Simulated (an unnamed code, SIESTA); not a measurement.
A SIESTA input for a self-consistent single point of CsGeI3 (Cm, 5 atoms in the cell) (DFT, GGA PBEsol, numerical atomic orbitals DZP, PseudoDojo PBEsol standard norm-conserving potentials (rewritten from UPF to PSML)):

```
# files in the folder: Cs.psml Ge.psml I.psml (PseudoDojo PBEsol standard)
SystemName  CsGeI3
SystemLabel csgei3

NumberOfAtoms                5
NumberOfSpecies              3
%block ChemicalSpeciesLabel
  1 55 Cs
  2 32 Ge
  3 53 I
%endblock ChemicalSpeciesLabel
LatticeConstant              1.0 Ang
%block LatticeVectors
     4.247913000   -4.423058000    0.000000000
     4.247913000    4.423058000    0.000000000
    -0.210430000    0.000000000    5.865083000
%endblock LatticeVectors
AtomicCoordinatesFormat      Ang
%block AtomicCoordinatesAndAtomicSpecies
     0.631582288    0.000000000    2.441282148  1
     5.158378127   -0.000000000    5.181976783  2
     4.758466649    0.000000000    2.392895213  3
     2.750147476    2.431354983    5.291008676  3
     2.750147476   -2.431354983    5.291008676  3
%endblock AtomicCoordinatesAndAtomicSpecies

XC.functional                GGA
XC.authors                   PBEsol
PAO.BasisSize                DZP
PAO.EnergyShift              0.005 Ry
MeshCutoff                   400 Ry
%block kgrid.MonkhorstPack
    3   0   0  0.0
    0   3   0  0.0
    0   0   3  0.0
%endblock kgrid.MonkhorstPack
OccupationFunction           FD
ElectronicTemperature        580.23 K

MaxSCFIterations             150
SCF.Mixer.Method             Pulay
SCF.Mixer.Weight             0.1
SCF.Mixer.History            6
SCF.DM.Tolerance             1.0E-04
Diag.ParallelOverK           true
WriteForces                  true
```

Q: Translate this input to the unnamed code.

A: This is the input that was run; spellings and numerical settings could be chosen otherwise.

Unnamed-code input:
```yaml
crystal:
  lattice:
    - [4.247913, -4.423058, 0.000000]
    - [4.247913, 4.423058, 0.000000]
    - [-0.210430, 0.000000, 5.865083]
  atoms:
    - { symbol: Cs, position_ang: [0.631582, 0.000000, 2.441282] }
    - { symbol: Ge, position_ang: [5.158378, -0.000000, 5.181977] }
    - { symbol: I, position_ang: [4.758467, 0.000000, 2.392895] }
    - { symbol: I, position_ang: [2.750147, 2.431355, 5.291009] }
    - { symbol: I, position_ang: [2.750147, -2.431355, 5.291009] }
kpoints:
  mp_grid: { grid: [3, 3, 3] }
hamiltonian:
  xc: pbesol
  pseudopotentials: { paw: { folder: ./paw }, kind: paw }
scf:
  occupations: { method: fermi_dirac, width: 0.05 }
output:
  forces: true
  eigenvalues: true
  stress: true
```

Basis, cutoffs, solver keys and any potentials are the target program's own. This input uses DFT, PBEsol, plane waves, PAW files made with PBE.

The starting cell comes from a database of computed structures (which also holds hypothetical and non-ambient phases and stackings), without a prior relaxation at this level. For this run, on top of that: lattice scaled by 0.98.
